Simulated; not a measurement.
Starting structure for Au on the 1x1 (101) surface of anatase TiO2 (cut with top plane O), one in a 2x1 cell, started at the site 'over Ti at depth 0.9 Å'.

Host crystal: anatase TiO2, with a band gap (PBE, scalar-relativistic without spin-orbit coupling).

```yaml
crystal:
  lattice:
    - [7.59752, 0.00000, 0.00000]
    - [1.89938, 5.20899, 0.00000]
    - [0.00000, 0.00000, 28.50000]
  atoms:
    - { symbol: O, position: [0.14089, 0.43645, 0.33526] }
    - { symbol: O, position: [0.64089, 0.43645, 0.33526] }
    - { symbol: Ti, position: [0.06428, 0.74287, 0.36727] }
    - { symbol: Ti, position: [0.56428, 0.74287, 0.36727] }
    - { symbol: O, position: [0.28898, 0.84409, 0.35911] }
    - { symbol: O, position: [0.78898, 0.84409, 0.35911] }
    - { symbol: O, position: [0.46828, 0.12690, 0.38395] }
    - { symbol: O, position: [0.96828, 0.12690, 0.38395] }
    - { symbol: Ti, position: [0.19890, 0.20438, 0.38398] }
    - { symbol: Ti, position: [0.69890, 0.20438, 0.38398] }
    - { symbol: O, position: [0.11103, 0.55589, 0.41952] }
    - { symbol: O, position: [0.61103, 0.55589, 0.41952] }
    - { symbol: O, position: [0.21927, 0.12291, 0.45736] }
    - { symbol: O, position: [0.71927, 0.12291, 0.45736] }
    - { symbol: Ti, position: [0.13521, 0.45918, 0.48977] }
    - { symbol: Ti, position: [0.63521, 0.45918, 0.48977] }
    - { symbol: O, position: [0.36508, 0.53967, 0.49123] }
    - { symbol: O, position: [0.86508, 0.53967, 0.49123] }
    - { symbol: O, position: [0.04246, 0.83018, 0.50877] }
    - { symbol: O, position: [0.54246, 0.83018, 0.50877] }
    - { symbol: Ti, position: [0.27233, 0.91067, 0.51023] }
    - { symbol: Ti, position: [0.77233, 0.91067, 0.51023] }
    - { symbol: O, position: [0.18826, 0.24694, 0.54264] }
    - { symbol: O, position: [0.68826, 0.24694, 0.54264] }
    - { symbol: O, position: [0.29651, 0.81396, 0.58048] }
    - { symbol: O, position: [0.79651, 0.81396, 0.58048] }
    - { symbol: Ti, position: [0.20863, 0.16547, 0.61602] }
    - { symbol: Ti, position: [0.70863, 0.16547, 0.61602] }
    - { symbol: O, position: [0.43926, 0.24295, 0.61605] }
    - { symbol: O, position: [0.93926, 0.24295, 0.61605] }
    - { symbol: O, position: [0.11856, 0.52576, 0.64089] }
    - { symbol: O, position: [0.61856, 0.52576, 0.64089] }
    - { symbol: Ti, position: [0.34325, 0.62698, 0.63273] }
    - { symbol: Ti, position: [0.84325, 0.62698, 0.63273] }
    - { symbol: O, position: [0.26665, 0.93341, 0.66474] }
    - { symbol: O, position: [0.76665, 0.93341, 0.66474] }
    - { symbol: Au, position: [0.34325, 0.62699, 0.73913] }
```

Computed with PBE (plane waves to 420 eV, PAW).

Model: 37-atom slab, 9.4 Å thick at the start under the adsorbate (thin: gaps and levels are the slab's own), 3x4x1 mesh, Fermi-Dirac 0.01 eV, dipole correction, 14 atoms held, the rest relaxed; no symmetry held; spin-polarised, no spin-orbit, no U, no dispersion correction. Held atoms (counted from 1): 1, 2, 3, 4, 5, 6, 7, 8, 9, 10, 11, 12, 13, 14.

### Question
Which atoms move most when this structure relaxes, how far, and what energy is gained?

### Answer
the energy falls by 0.098 eV. The run ends with a moment of 1.0 μB a cell. At the end it is bonded to O + Ti. In PBE it is, or lies within 0.03 eV of, the lowest of the starts that converged. Moves over a fifth of the largest (Å, atoms counted from 1):

```csv
atom,Δx,Δy,Δz
Au37,-0.01,0.33,-0.23
```

Path of the relaxation:

| step | E − E_final (eV) | largest force component (eV/Å) |
|---|---|---|
| 1 | 0.098 | 0.826 |
| 2 | 0.064 | 0.480 |
| 3 | 0.025 | 0.340 |
| 4 | 0.009 | 0.102 |
| 5 | 0.005 | 0.165 |
| 6 | 0.001 | 0.046 |
| 7 | 0.000 | 0.035 |
| 8 | 0.000 | 0.013 |
